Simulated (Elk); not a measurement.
Worked example: self-consistent single point of Te₂Ru (Pnnm, 6 atoms in the cell) in Elk.

Method: PBEsol, all-electron FP-LAPW, Elk's shipped species files, APW+lo basis with extra local orbitals (Elk).

The change in words: lattice scaled by 0.98. Reference geometry:
```
Te2Ru
1.0
    5.27597     0.00000     0.00000
    0.00000     6.37117     0.00000
    0.00000     0.00000     3.99973
Te Ru
4 2
Cartesian
  1.15971   2.33765   0.00000
  4.11626   4.03353   0.00000
  3.79770   0.84794   1.99987
  1.47827   5.52323   1.99987
  0.00000   0.00000   0.00000
  2.63799   3.18559   1.99987
```

Reference input (self-consistent single point, DFT, PBEsol, all-electron FP-LAPW, Elk's shipped species files, APW+lo basis with extra local orbitals): xctype = 22; rgkmax = 7.5; swidth = 0.000367493 Ha; ngridk = 3 3 4; gmaxvr = 14 1/bohr; nxlo = 2; lorbcnd = true; rmtscf = 0.89; lmaxi = 2; maxscl = 100. This run's input differs from it in these lines:

```diff
@@ -34,5 +34,5 @@
 avec
-    5.2759720000    0.0000000000    0.0000000000
-    0.0000000000    6.3711740000    0.0000000000
-    0.0000000000    0.0000000000    3.9997340000
+    5.1704530000    0.0000000000    0.0000000000
+    0.0000000000    6.2437510000    0.0000000000
+    0.0000000000    0.0000000000    3.9197390000
```

Output, abridged:

```
│ Self-consistent loop started │
│ Loop number : 1 │
 total energy                :     -36259.5655037
│ Loop number : 2 │
 total energy                :     -36259.4867540
RMS change in Kohn-Sham potential (target) :   0.8457997788E-01 (  0.1000000000E-05)
Absolute change in total energy (target)   :   0.7874967570E-01 (  0.1000000000E-03)
│ Loop number : 3 │
 total energy                :     -36259.3531524
RMS change in Kohn-Sham potential (target) :   0.8394533030E-01 (  0.1000000000E-05)
Absolute change in total energy (target)   :   0.1532890056     (  0.1000000000E-03)
│ Loop number : 4 │
   [... lines left out ...]
Absolute change in total energy (target)   :   0.4325791160E-03 (  0.1000000000E-03)
│ Loop number : 15 │
 total energy                :     -36235.5833242
RMS change in Kohn-Sham potential (target) :   0.8303706406E-07 (  0.1000000000E-05)
Absolute change in total energy (target)   :   0.1472088916E-03 (  0.1000000000E-03)
│ Loop number : 16 │
 total energy                :     -36235.5833157
RMS change in Kohn-Sham potential (target) :   0.3109481554E-07 (  0.1000000000E-05)
Absolute change in total energy (target)   :   0.4533545143E-04 (  0.1000000000E-03)
Convergence targets achieved

│ Loop number : 17 │

Energies :
 Fermi                       :     0.395565542221
 total energy                :     -36235.5833085

Density of states at Fermi energy :   0.2733578514E-06
 (states/Hartree/unit cell)

Estimated indirect band gap :   0.1971379458E-01
 from k-point      2 to k-point      3
Estimated direct band gap   :   0.4328976453E-01
 at k-point      3

Charges :
 core                        :    200.0000000
 valence                     :    96.00000000
 interstitial                :    14.91306555
 muffin-tins (core leakage)
  species :    1 (Te)
   atom    1                 :    49.13451805     (  0.2001788154E-02)
   atom    2                 :    49.13451805     (  0.2001788154E-02)
   atom    3                 :    49.13451805     (  0.2001788154E-02)
   atom    4                 :    49.13451805     (  0.2001788154E-02)
  species :    2 (Ru)
   atom    1                 :    42.27443113     (  0.4411945156E-06)
   atom    2                 :    42.27443113     (  0.4411945156E-06)
 total in muffin-tins        :    281.0869344
 total calculated charge     :    295.9954135
 total charge                :    296.0000000
 error                       :   0.4586489924E-02

│ Self-consistent loop stopped │
```

The run converged in 17 iterations. The count includes the last loop, which Elk runs after its targets are met. Against the reference run the free energy rises by 37.8 meV/atom and the gap on the mesh goes from 0.462 to 0.536 eV.

The starting cell comes from a database of computed structures (which also holds hypothetical and non-ambient phases and stackings), without a prior relaxation at this level. Its lattice was rescaled by a random factor within 2.5 % of one. For this run, on top of that: lattice scaled by 0.98. Spin-orbit coupling is off. Values depend on the basis (sphere radii, cutoffs, local orbitals), which need not be converged.

Cost on one core of a shared machine: roughly 2 min.
